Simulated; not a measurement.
Base system: WC (space group P-6m2, No. 187; relaxed with 0.1 eV smearing).

```
CELL_PARAMETERS angstrom
      2.92246     0.00000     0.00000
     -1.46123     2.53092     0.00000
      0.00000     0.00000     2.84619
ATOMIC_POSITIONS crystal
  W  0.00000 0.00000 0.00000
  C  0.66667 0.33333 0.50000
```

Cartesian axes are those of the cell as printed.

Method: PBE, PAW, cutoff 420 eV, without spin-orbit coupling.

Before the change:

| Property | Result |
|---|---|
| Pressure | 0.0 GPa |
| Shortest interatomic distance | 2.207 Å |

The change: the symmetric strain tensor [0.0063 -0.0033 0.0241; -0.0033 0.0198 -0.0131; 0.0241 -0.0131 -0.0245]; the atoms relax in the strained cell.

Q: How does this affect the pressure and shortest interatomic distance?

A: The pressure (mean of the normal stresses, compression positive) goes from zero to 2.9 GPa; the shortest interatomic distance shrinks by 0.061 Å, from 2.207 Å to 2.146 Å.

Whether these cells are dynamically stable was not tested. All final runs are without spin polarisation.
